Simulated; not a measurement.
The work function (top / bottom face where they differ) in a series of structures.

Cell A: a slab of HfC (rock salt, Fm-3m) cut along (100), 12 atoms, square cell of 3.29 Å (10.8 Å²), symmetry P4/nmm within 0.02 Å, 11.6 Å thick under 16 Å of vacuum, in-plane vectors held at the crystal's; planes from bottom to top: HfC × 6; all atoms within 0.5 Å of the crystal's sites, in a cell too small to show a reconstruction; spin state with PBE: run without spin, k-point mesh 9×9×1.
```
HfC
1.0
    3.28905     0.00000     0.00000
    0.00000     3.28905     0.00000
    0.00000     0.00000    27.62856
C Hf
6 6
Cartesian
  1.64453   1.64453  10.30967
  0.00000   0.00000   7.99079
  1.64453   1.64453  14.98669
  0.00000   0.00000  12.64187
  1.64453   1.64453  19.63777
  0.00000   0.00000  17.31889
  0.00000   0.00000  10.35288
  1.64453   1.64453   8.08700
  0.00000   0.00000  14.97230
  1.64453   1.64453  12.65626
  0.00000   0.00000  19.54156
  1.64453   1.64453  17.27568
```

Cell B: a slab of HfC (rock salt, Fm-3m) cut along (111), 9 atoms, hexagonal cell of 3.29 Å (9.4 Å²), symmetry P-3m1 within 0.02 Å, 10.4 Å thick under 16 Å of vacuum, in-plane vectors held at the crystal's; planes from bottom to top: Hf | C | Hf | C | Hf | C | Hf | C | Hf; all atoms within 0.5 Å of the crystal's sites, in a cell too small to show a reconstruction; spin state with PBE: parallel moments, net moment 1.2 μB a cell, k-point mesh 10×10×1.
```xyz
9
Lattice="3.2891 0.0000 0.0000 -1.6445 2.8484 0.0000 0.0000 0.0000 26.7420" Properties=species:S:1:pos:R:3 pbc="T T T"
C     -0.1133     1.8583     9.2815
C      1.5313     2.8077    12.0322
C      1.5313     0.9087    14.7341
C     -0.1133     1.8580    17.4847
Hf     1.5312     2.8077     8.1603
Hf     1.5312     0.9087    10.7716
Hf    -0.1134     1.8580    13.3828
Hf     1.5311     2.8074    15.9944
Hf     1.5312     0.9085    18.6056
```

Plane-wave PAW calculations with the program, its default PAW set, cutoff 420 eV, 500 eV for r2SCAN. The structures are at rest with PBE, within the held lattices; other levels are single points on them. Neutral cells; Fermi-Dirac smearing of at most 0.05 eV in the solids, energies taken to zero width. The lattices are those relaxed with PBE, so at other levels the solids can be strained, which adds to the spread. The structures are the rest points that the relaxations reached, not proven lowest. Spin-orbit coupling is left out. No search over spin orders was made beyond those shown. Values are for these cell sizes. A dispersion term ran beside these levels; it doesn't touch the electrons. Cell B has a net moment of 1.6 μB with r2SCAN and 1.2 μB with PBE. Vacuum level less Fermi level; the slabs are metallic.

Problem. What does PBE give for the work function (top / bottom face where they differ) of each cell (eV)?

Solution. 
| cell | PBE |
|---|---|
| A | 4.05 |
| B | 4.55 |

With PBE the top face's value of B exceeds that of A by 0.5 eV.

Problem. How do the other levels compare?

Solution. 
```
cell  r2SCAN
----  ------
A       4.12
B       4.49
```

With r2SCAN the top face's value of B exceeds that of A by 0.37 eV.
